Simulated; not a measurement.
**PbTiO3: response to strain**

The parent structure is PbTiO₃ in the cubic perovskite structure (space group Pm-3m, No. 221).

```
CELL_PARAMETERS angstrom
      3.96654     0.00000     0.00000
      0.00000     3.96654     0.00000
      0.00000     0.00000     3.96654
ATOMIC_POSITIONS crystal
  Pb 0.00000 0.00000 0.00000
  Ti 0.50000 0.50000 0.50000
  O  0.00000 0.50000 0.50000
  O  0.50000 0.50000 0.00000
  O  0.50000 0.00000 0.50000
```

Cartesian axes are those of the cell as printed.

Strains are applied to the cell and any free atomic positions relax; under biaxial strain the out-of-plane vector relaxes too.

Method: plane-wave PAW DFT at the PBE level (unnamed code 420 eV), no spin-orbit coupling, earlier PAW set.

| change | band gap | gap character | shortest interatomic distance | smallest direct gap |
|---|---|---|---|---|
| base | 1.66 eV | indirect, X → Γ | 1.983 Å | 1.67 eV |
| biaxial strain +3.87 %, plane normal [110], relaxed out of plane | 1.50 eV | indirect, S → Z | 1.996 Å | 1.58 eV |
| isotropic strain −1.05 % | 1.63 eV | – | 1.962 Å | – |
| isotropic strain −0.68 % | 1.64 eV | indirect, X → Γ | 1.970 Å | 1.64 eV |
| isotropic strain +0.43 % | ? | indirect, X → Γ | 1.992 Å | ? |
| isotropic strain +1.20 % | 1.69 eV | indirect, X → Γ | 2.007 Å | 1.70 eV |
| uniaxial strain ε_yy = −0.35 % | 1.64 eV | indirect, Z → Γ | 1.976 Å | 1.65 eV |
| uniaxial strain ε_zz = −1.19 % | 1.60 eV | indirect, Z → Γ | 1.960 Å | 1.60 eV |

### Question
What belongs in the blanks?

### Answer

- isotropic strain +0.43 %, band gap: 1.68 eV
- isotropic strain +0.43 %, smallest direct gap: 1.68 eV

With Pb present, leaving out spin-orbit coupling can change the band edges. No phonon test of stability was made. The final runs are not spin-polarised. Many cubic perovskites are stable only at high temperature; tilts and polar distortions were not tested. This is not the structure that PbTiO3 has at room temperature and ambient pressure. Labels are those of the standard path for the cell's own space group.
